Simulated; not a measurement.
Consider SnS2 in the CdI2 type structure (space group P-3m1, No. 164; a = 3.661 Å, c = 5.964 Å; layered, stacked along the Cartesian z axis). Axes: x lies along a and z along c of the hexagonal cell.

The values are results of DFT with r2SCAN+rVV10, PAW potentials and a 500 eV plane-wave cutoff, without spin-orbit coupling, not measurements.

One thing is altered: every lattice vector is shortened by 2.12 %, atoms relaxed at fixed cell.

Q: Predict the stress tensor and what it implies for the stiffness.

A: Stress of the strained cell less that of the base (GPa, compression positive):
```
   4.45    0.00    0.00
   0.00    4.45    0.00
   0.00    0.00    1.46
```

Then B = −ΔP/(ΔV/V₀) with ΔV/V₀ = -0.0623 gives secant stiffness values (nonlinear terms included at this strain): B (at held cell shape, above the free-shape value) ≈ 55 GPa.

As a check, the harmonic strain energy −½ V₀ Δσ:ε is 16 meV/atom; the computed energy rise is 15 meV/atom.

Stability against distortions was not tested.
